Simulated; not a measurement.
Take NaI in the rock salt structure (space group Fm-3m, No. 225) as the base.

```
CELL_PARAMETERS angstrom
      0.00000     3.20105     3.20105
      3.20105     0.00000     3.20105
      3.20105     3.20105     0.00000
ATOMIC_POSITIONS crystal
  Na 0.00000 0.00000 0.00000
  I  0.50000 0.50000 0.50000
```

Cartesian axes are those of the cell as printed.

The values are results of Kohn–Sham DFT with the PBEsol functional, run with PAW and 420 eV plane waves, no SOC, not measurements.

Base values:

* **Valley order**: Γ 3.60 eV; X along ⟨100⟩ 4.47 eV; L along ⟨111⟩ 4.96 eV

The change: tensile biaxial strain of 2.08 % in the plane normal to [111], as in epitaxy on a mismatched substrate; the out-of-plane cell vector and the atoms relax.

Problem. How does this affect the valley order?

Solution. The valley order (the lowest conduction-band minima on the path, energy above the VBM, named in the base's zone) changes from Γ 3.60 eV; X along ⟨100⟩ 4.47 eV; L along ⟨111⟩ 4.96 eV to Γ 3.42 eV; X along [001] 4.33 eV; L along [111] 4.74 eV; L along [1-11] 4.87 eV.

Problem. Estimate the effect on the ratio −ε⊥/ε∥.

Solution. The ratio −ε⊥/ε∥ is 0.95.

Spin-orbit coupling, missing from the scalar runs, can matter with I. The levels and masses belong to the bands next to the band gap. No phonon test of stability was made.
